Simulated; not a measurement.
Worked sum: formation energy of Si3N4 (Cmcm) from the elements

Subject: the formation energy of Si3N4 (Cmcm) from the elements. Reaction: 3 Si (diamond) + 2 N2 (gas) → Si3N4 (Cmcm). The sign is products less reactants. The value is per atom of the solid.

Si3N4 (Cmcm), 14 atoms in the primitive cell, which is half the conventional one; this is a structure built by hand that this text hasn't matched to a measured one. Conventional cell: a = 2.670 Å, b = 8.928 Å, c = 9.205 Å, α = β = γ = 90.00°.

Setting: static, neutral cells (PAW) whose structures rest at the PBE level. The program runs with its default PAW set. Other levels take these structures. The lattices are those relaxed with PBE, so at other levels the solids can be strained, which adds to the spread. A D4 dispersion term was computed with r2SCAN and is taken off here; RPBE was run without one.

Total energies of the cells in eV, at zero smearing width. They compare only within one column; the weights balance every element.

| cell | atoms | weight | r2SCAN | RPBE |
|---|---|---|---|---|
| Si3N4 (Cmcm) | 14 | +1 | -6920.79490 | -6922.31556 |
| Si (diamond) | 2 | −3 | -1278.13039 | -1277.80405 |
| N2 (gas) | 2 | −4 | -769.61785 | -771.50821 |

r2SCAN: (-6920.79490) − 3 × (-1278.13039) − 4 × (-769.61785) = -7.932 eV; dividing by 14 atoms gives -0.57 eV/atom.

RPBE: (-6922.31556) − 3 × (-1277.80405) − 4 × (-771.50821) = -2.871 eV; dividing by 14 atoms gives -0.21 eV/atom.

What follows from the r2SCAN value: A formula unit of Si3N4 has 7 atoms, so it forms with -0.5666 × 7 = -3.966 eV, or -382.7 kJ/mol at 96.485 kJ/mol per eV.
